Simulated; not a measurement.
Start of a relaxation of Li(Nb,Ta)O3 alloy cell Li4NbTa3O12 (LiNbO3 type start), prepared with a machine-learned potential:

```
CELL_PARAMETERS angstrom
      2.60479    -4.51147     0.00015
      2.60465     1.50358     4.67903
     -5.20919    -3.00758     4.67911
ATOMIC_POSITIONS crystal
  Li 0.00030 0.43758 0.72016
  Li 0.49964 0.94099 0.21939
  Li 0.99887 0.44267 0.22048
  Li 0.50073 0.94076 0.72101
  Ta 0.00150 0.01152 0.00189
  Ta 0.49829 0.50452 0.50621
  Nb 0.00036 0.00375 0.50161
  Ta 0.49962 0.51129 0.00611
  O  0.69607 0.22586 0.58345
  O  0.20003 0.72876 0.08075
  O  0.18015 0.34982 0.46183
  O  0.68523 0.84361 0.96289
  O  0.12187 0.04714 0.76443
  O  0.61735 0.54220 0.26486
  O  0.80249 0.72447 0.58191
  O  0.29913 0.22889 0.08111
  O  0.32129 0.84715 0.46256
  O  0.81439 0.34345 0.96356
  O  0.88005 0.04305 0.26280
  O  0.38265 0.54571 0.76459
```

Computed with PBE (plane waves to 420 eV, PAW). Scalar-relativistic, without spin–orbit coupling; the runs are not spin-polarised. Its k-point mesh 4×4×3, Fermi–Dirac width 0.01 eV.

Held fixed: nothing of the cell; free forces relaxed under 0.03 eV/Å.

### Question
What does it relax into, and how much energy is released?

### Answer
The energy falls by 0.041 eV, and the end has space group P1.

```
CELL_PARAMETERS angstrom
      2.59549    -4.49519     0.00017
      2.59572     1.49834     4.64996
     -5.18996    -2.99638     4.64904
ATOMIC_POSITIONS crystal
  Li 0.00074 0.43781 0.71973
  Li 0.49909 0.94354 0.22082
  Li 0.00005 0.44482 0.22302
  Li 0.49993 0.94411 0.72152
  Ta 0.00131 0.01061 0.00203
  Ta 0.49852 0.50423 0.50543
  Nb 0.99999 0.00298 0.50162
  Ta 0.49998 0.51048 0.00530
  O  0.69500 0.22437 0.58340
  O  0.19680 0.72616 0.08269
  O  0.18075 0.34853 0.46041
  O  0.68269 0.84685 0.96066
  O  0.12325 0.04428 0.76444
  O  0.62179 0.54306 0.26487
  O  0.80529 0.72461 0.58228
  O  0.30275 0.22610 0.08268
  O  0.31827 0.84804 0.46011
  O  0.81732 0.34620 0.96125
  O  0.87711 0.04212 0.26515
  O  0.37935 0.54430 0.76420
```
